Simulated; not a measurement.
Starting structure for a constructed model of the (111)A surface of zinc-blende InAs, In-terminated, 2x2 As adatom at H3 (bottom of the slab: 3 H on 4 bottom sites).

```
CELL_PARAMETERS angstrom
      8.74788     0.00000     0.00000
     -4.37394     7.57589     0.00000
      0.00000     0.00000    30.50000
ATOMIC_POSITIONS crystal
  As 0.00000 0.00000 0.31918
  As 0.50000 0.00000 0.31918
  As 0.00000 0.50000 0.31918
  As 0.50000 0.50000 0.31918
  In 0.33333 0.16667 0.34845
  In 0.83333 0.16667 0.34845
  In 0.33333 0.66667 0.34845
  In 0.83333 0.66667 0.34845
  As 0.33333 0.16667 0.43627
  As 0.83333 0.16667 0.43627
  As 0.33333 0.66667 0.43627
  As 0.83333 0.66667 0.43627
  In 0.16667 0.33333 0.46554
  In 0.66667 0.33333 0.46554
  In 0.16667 0.83333 0.46554
  In 0.66667 0.83333 0.46554
  As 0.16667 0.33333 0.55336
  As 0.66667 0.33333 0.55336
  As 0.16667 0.83333 0.55336
  As 0.66667 0.83333 0.55336
  In 0.00000 0.00000 0.58264
  In 0.50000 0.00000 0.58264
  In 0.00000 0.50000 0.58264
  In 0.50000 0.50000 0.58264
  As 0.00000 0.00000 0.67045
  As 0.50000 0.00000 0.67045
  As 0.00000 0.50000 0.67045
  As 0.50000 0.50000 0.67045
  In 0.33333 0.16667 0.69973
  In 0.83333 0.16667 0.69973
  In 0.33333 0.66667 0.69973
  In 0.83333 0.66667 0.69973
  H  0.00000 0.00000 0.26803
  H  0.50000 0.00000 0.26803
  H  0.00000 0.50000 0.26803
  As 0.16667 0.33333 0.73197
```

Calculation: PBE (plane waves to 420 eV, PAW).

Model: 36-atom slab, 14.2 Å thick at the start with caps and adatoms, 3x3x1 mesh, Fermi-Dirac 0.025 eV, dipole correction, 8 atoms held, the rest relaxed; held to the start's symmetry, so lower structures may exist; no spin (no spin-polarised run to compare, though such a face may carry moments), no spin-orbit, no U. Held atoms (counted from 1): 9, 10, 11, 12, 13, 14, 15, 16.

**Question.** Which atoms move most when this structure relaxes, how far, and what energy is gained?

**Answer.** the energy falls by 2.15 eV. In PBE it is, or lies within 0.01 eV a 1x1 cell of, the lowest of the 3 structures of its composition computed so far; subsurface sites and larger cells were not tried. Moves over a fifth of the largest (Å, atoms counted from 1):

| atom | Δx | Δy | Δz |
|---|---|---|---|
| As36 | 0.00 | 0.00 | 0.91 |
| In32 | 0.00 | 0.00 | -0.80 |
| As26 | 0.00 | 0.00 | 0.58 |
| As4 | -0.01 | 0.00 | -0.41 |
| In22 | 0.00 | 0.00 | 0.37 |
| In30 | 0.23 | 0.13 | 0.24 |
| In29 | -0.22 | 0.13 | 0.24 |
| In31 | 0.00 | -0.26 | 0.24 |
| H33 | -0.03 | 0.00 | 0.25 |
| H35 | -0.01 | -0.03 | 0.25 |
| H34 | 0.02 | 0.01 | 0.24 |
| As1 | 0.04 | -0.02 | 0.21 |
| As3 | 0.00 | 0.04 | 0.21 |
| In5 | 0.00 | 0.22 | 0.01 |
| In7 | 0.19 | -0.11 | 0.01 |
| In8 | -0.19 | -0.11 | -0.02 |
| As2 | -0.04 | -0.02 | 0.21 |

Path of the relaxation:

```json
[
 {"step": "1", "E − E_final (eV)": "2.152"},
 {"step": "2", "E − E_final (eV)": "1.379"},
 {"step": "3", "E − E_final (eV)": "0.837"},
 {"step": "4", "E − E_final (eV)": "0.416"},
 {"step": "5", "E − E_final (eV)": "0.151"},
 {"step": "6", "E − E_final (eV)": "0.005"},
 {"step": "7", "E − E_final (eV)": "0.000"},
 {"step": "8", "E − E_final (eV)": "0.000"}
]
```
